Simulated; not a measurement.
wurtzite GaAs, (0001) cell (GaAs held in this type, which need not be the stable form), on its own PBE lattice.

```
CELL_PARAMETERS angstrom
      4.04958     0.00000     0.00000
     -2.02479     3.50704     0.00000
      0.00000     0.00000     6.67414
ATOMIC_POSITIONS crystal
  Ga 0.33333 0.66667 0.00093
  As 0.33333 0.66667 0.37507
  Ga 0.66667 0.33333 0.50093
  As 0.66667 0.33333 0.87507
```

Levels used, each named beside its values: HSE06 (plane waves to 420 eV, PAW); HSE06 with spin-orbit coupling (plane waves to 420 eV, PAW). Geometries and values that name no level are of the first. Values not marked SOC have no spin–orbit coupling. Its k-point mesh 6×6×3, Fermi–Dirac width 0.01 eV. HSE06 ran on meshes of its own (6×6×3); its edges and gaps are taken over the mesh and over extra points off it, mostly where PBE has its edges.

All levels ran on one geometry.

```
level       mesh  gap (eV)  valence edge over the mean potential (eV)  conduction edge (eV)
---------  -----  --------  -----------------------------------------  --------------------
HSE06      6×6×3      1.01                                       1.29                  2.30
HSE06+SOC  6×6×3      0.89                                       1.42                  2.30
```
